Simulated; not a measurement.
Output of an unnamed-code run (abridged):

```
WARN output.stress: scf.convergence.dr2_threshold = 1e-7 eV (the SCF's general default) is looser than the 5e-10 eV advised for a printed stress (1e-10 eV for …
WARN output.stress: scf.exx.energy_threshold = 1e-6 eV is looser than the 5e-8 eV advised for a stress under a hybrid functional (1e-8 eV for each atom of the …
WARN dft: RAYON_NUM_THREADS=1 ignored (pool sized by the plan → 1); use --threads N
Pseudopotentials: kind: paw
Pseudopotential: K, paw, valence charge 9
Pseudopotential: Nb, paw, valence charge 13
Pseudopotential: O, paw, valence charge 6
Crystal: 5 atoms, lattice volume = 64.086 Å³
Basis set: ecut = 420 eV, 1237 PW (Γ), exchange–correlation on 54×54×54 points (8 copies of the dense FFT grid, shifted against one another)
Bands: 25, of which v1, the nominal top of the filled ones, is band 20 counted from 1 (19 counted from 0)
Symmetry: 48 space group operations
Space group: Pm-3m (ITA 221), of the structure as read, at distance tolerance 4.0e-5 Å
k-points: 10 of 216
PAW frozen core: K, regenerated for the run's functional, and the local potential with it
PAW frozen core: Nb, regenerated for the run's functional, and the local potential with it
PAW frozen core: O, regenerated for the run's functional, and the local potential with it
Initial density: superposition of atomic densities (chi_scale 0.1, normalization cell, long waves kept (reshape's long-wave potential 0.00 eV rms))
Initial wavefunctions: pseudopotential atomic-orbital guess
Eigensolver: davidson
Functional: x = pbe(κ = 0.804, μ = 0.2195149727645171), c = pbe(β = 0.06672455060314922), warm-up for x = pbe(κ = 0.804, μ = 0.2195149727645171) + 0.25 (exact − pbe) at short range (hse, ω = 0.20786987370883472 Å⁻¹), c = pbe(β = [...]
   [... inner SCF lines left out ...]
SCF 1 stopped early in 6 iterations: F = -7797.562241 eV  dr2 = 4.65e-6
Functional: x = pbe(κ = 0.804, μ = 0.2195149727645171) + 0.25 (exact − pbe) at short range (hse, ω = 0.20786987370883472 Å⁻¹), c = pbe(β = 0.06672455060314922); HSE06 as pw.x's `hse` composes it (authors' and Libxc's form: `xc: wpbeh`)
Exchange kernel: α = 0.2500, screened, ω = 0.2079 Å⁻¹, Wigner–Seitz truncation, v(0) = 1046.7770 eV·Å³, q-mesh 6×6×6, nearest image of the exchange supercell L = 24.01 Å, pair-density grid 20×20×20, without the augmentation charges, whose exchange [...]
SCF 2 stopped early in 6 iterations: F = -7799.861593 eV  dr2 = 1.51e-5
hybrid outer 1: dexx = +2.239e-2 eV, tail = 6.93e-5 eV
Exchange kernel: α = 0.2500, screened, ω = 0.2079 Å⁻¹, Wigner–Seitz truncation, v(0) = 1046.7770 eV·Å³, q-mesh 6×6×6, nearest image of the exchange supercell L = 24.01 Å, pair-density grid 20×20×20, without the augmentation charges, whose exchange [...]
SCF 3 converged in 4 iterations: F = -7799.861415 eV  dr2 = 6.07e-9
hybrid outer 2: dexx = +1.795e-6 eV, tail = 3.22e-8 eV, Δε = 2.40e-3 eV (about 5.88e-5 eV left of the loop's levels)
hybrid SCF converged: 2 outer / 10 inner (+6 warm-up), last move |dexx| = 1.80e-6 eV, tail = 3.22e-8 eV
Stability not checked (fock_operator)
Free energy (F): -7799.861415 eV
Frozen-core exchange: fock
Harris-Foulkes:  -7799.861415 eV  (|F-HF|=5.46e-11)
Internal energy: -7799.861415 eV  (E = F + TS)
E sigma→0 (E₀):  -7799.861415 eV
Fermi energy:    8.884404 eV
--- Per-component energies (eV) ---
  E_band       = -304.223536
  E_kinetic    = 1136.470449
  E_local      = -2312.886633  (includes V_loc(G=0)·N_el)
  E_nonlocal   = 251.440252
  E_hartree    = 807.151580
  E_xc         = -415.048979
  E_vxc        = -510.740044  (∫ρ·V_xc dr)
  E_exx        = -118.483438  (= α·E_x^exact, valence–valence)
  E_paw        = -4336.035951  (= ΣΔE_a)
  E_vpaw       = -245.846981  (= ΣTr[D̂ρ^β])
  E_aug_tail   = 0.002288  (compensation charges beyond the density's cutoff)
  E_ewald      = -2811.832299
  E_core_change = -0.638683  (= ΣΔE_core)
  E_smearing   = -0.000000  (= −TS)
  E_closure    = -0.000003  (closes the sum)
  Σ components = -7799.861415   (vs F -7799.861415, Δ=0.00e0)
--- Forces (eV/Å), atoms counted from 1 ---
  atom   1  K     -0.00000000     0.00000000     0.00000000
   [... zero for the other atoms too ...]
  max |Σ_I F_I| component: 8.62e-29 eV/Å
--- Stress (GPa, compression-positive) ---
       -3.000692      -0.000000       0.000000
        0.000000      -3.000692       0.000000
        0.000000       0.000000      -3.000692
  P = ⅓ Tr σ = -3.0007 GPa (-30.007 kbar)
  The stress holds the Pulay correction. Without it, at fixed plane waves, as pw.x and ABINIT print it: P = -3.2054 GPa
--- Band table (eV; the first three rows and the last of 10) ---
  k-point 0: bands = ["-51.0311", "-25.6746", "-25.6739", "-25.6739", "-21.8898", "-11.4332", "-10.9928", "-10.9928", "-4.0991", "-4.0991", "-4.0583", "4.6048", "4.6887", "4.6887", "5.8025", "5.8025", "6.1800", "6.2516", "6.3982", "6.3982", [...]
  k-point 1: bands = ["-51.0303", "-25.7428", "-25.6704", "-25.6701", "-21.8778", "-11.3662", "-10.9816", "-10.6073", "-4.0889", "-4.0854", "-4.0048", "3.3420", "4.4583", "4.6062", "5.1027", "5.1560", "5.8221", "6.1290", "6.1904", "6.3080", [...]
  k-point 2: bands = ["-51.0294", "-25.8100", "-25.6665", "-25.6663", "-21.8659", "-11.3794", "-10.9703", "-10.0806", "-4.0788", "-4.0456", "-3.9764", "1.9361", "4.1579", "4.4124", "4.7808", "4.8427", "5.6114", "6.0231", "6.0261", "6.2491", [...]
  k-point 9: bands = ["-51.0259", "-25.7922", "-25.7920", "-25.7920", "-21.8422", "-10.1008", "-10.0483", "-10.0483", "-4.3291", "-4.3291", "-4.2726", "1.7055", "1.7055", "2.5799", "3.1373", "3.2457", "3.2457", "7.1683", "7.1683", "7.2373", [...]
```

The structure:

```
CELL_PARAMETERS angstrom
      4.00178     0.00000     0.00000
      0.00000     4.00178     0.00000
      0.00000     0.00000     4.00178
ATOMIC_POSITIONS crystal
  K  0.00000 0.00000 0.00000
  Nb 0.50000 0.50000 0.50000
  O  0.00000 0.50000 0.50000
  O  0.50000 0.00000 0.50000
  O  0.50000 0.50000 0.00000
```

Question: What input produced this log?

Answer: Other spellings and defaults could give the same log, and not every line can be read from it. The input that was run (DFT, HSE06, plane waves, PAW files made with PBE):

Unnamed-code input:
```yaml
# KNbO3
crystal:
  lattice:
    - [4.001782, 0.000000, 0.000000]
    - [0.000000, 4.001782, 0.000000]
    - [0.000000, 0.000000, 4.001782]
  atoms:
    - { symbol: K, position_ang: [0.000000, 0.000000, 0.000000] }
    - { symbol: Nb, position_ang: [2.000891, 2.000891, 2.000891] }
    - { symbol: O, position_ang: [0.000000, 2.000891, 2.000891] }
    - { symbol: O, position_ang: [2.000891, 0.000000, 2.000891] }
    - { symbol: O, position_ang: [2.000891, 2.000891, 0.000000] }
basis:
  ecutwfc: 420.0
kpoints:
  mp_grid: { grid: [6, 6, 6], shift: [0.5, 0.5, 0.5] }
hamiltonian:
  xc: hse06
  pseudopotentials: { paw: { folder: ./paw }, kind: paw }
scf:
  occupations: { method: fermi_dirac, width: 0.02 }
output:
  forces: true
  eigenvalues: true
  stress: true
```

This is the cubic perovskite, the high-temperature paraelectric phase of KNbO3 and not its ferroelectric ground state. The forces vanish by symmetry, which doesn't show that the structure is stable. The starting cell comes from a database of computed structures (which also holds hypothetical and non-ambient phases and stackings), without a prior relaxation at this level. Its lattice was rescaled by a random factor within 2.5 % of one. With a pressure of about -3 GPa the cell is away from its equilibrium volume at this level. The unnamed code's pressure includes its estimate of the finite-basis (Pulay) stress. The shifted mesh does not hold Γ, so a gap read on it misses any band edge there.

The unnamed code is a program for electronic structure.
